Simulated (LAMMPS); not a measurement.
One boundary with several potentials: a symmetric tilt boundary about [1-10] in Al (fcc), boundary plane (221) of one grain on (-2-21) of the other, Σ9.

Interatomic potentials used:
- EAM-type AlCu.eam.alloy: classical force field (static), pair style eam/alloy, file AlCu.eam.alloy (LAMMPS); Cai and Ye, Phys Rev B, 54, 8398-8410 (1996)
- EAM-type AlFe_mm.eam.fs: classical force field (static), pair style eam/fs, file AlFe_mm.eam.fs (LAMMPS); Mendelev, Srolovitz, Ackland and Han, J Mater Res 20, 208-218 (2005)
- EAM-type Al_jnp.eam: classical force field (static), pair style eam, file Al_jnp.eam (LAMMPS); Jacobsen, Norskov and Puska, Phys Rev B, 35, 7423 (1987)
- EAM-type Al_mm.eam.fs: classical force field (static), pair style eam/fs, file Al_mm.eam.fs (LAMMPS)
- EAM-type NiAlH_jea.eam.alloy: classical force field (static), pair style eam/alloy, file NiAlH_jea.eam.alloy (LAMMPS); Moody and Baskes, Modell Sim Mater Sci Eng, 3, 289-307 (1995)

| potential | energy | excess volume | lattice constant |
|---|---|---|---|
| EAM-type AlCu.eam.alloy | 0.384 J/m² | 0.30 Å | 4.050 Å |
| EAM-type AlFe_mm.eam.fs | 0.484 J/m² | 0.36 Å | 4.033 Å |
| EAM-type Al_jnp.eam | 0.548 J/m² | 0.21 Å | 3.988 Å |
| EAM-type Al_mm.eam.fs | 0.474 J/m² | 0.46 Å | 4.045 Å |
| EAM-type NiAlH_jea.eam.alloy | 0.200 J/m² | 0.52 Å | 4.050 Å |

Caution: the potential EAM-type AlFe_mm.eam.fs is made for dilute Fe in Al.

Caution (row EAM-type Al_jnp.eam): the lowest energy was reached by under three starts, so a lower structure may have been missed.

Caution: the potential EAM-type NiAlH_jea.eam.alloy is made for Ni, Ni3Al and hydrogen in them.
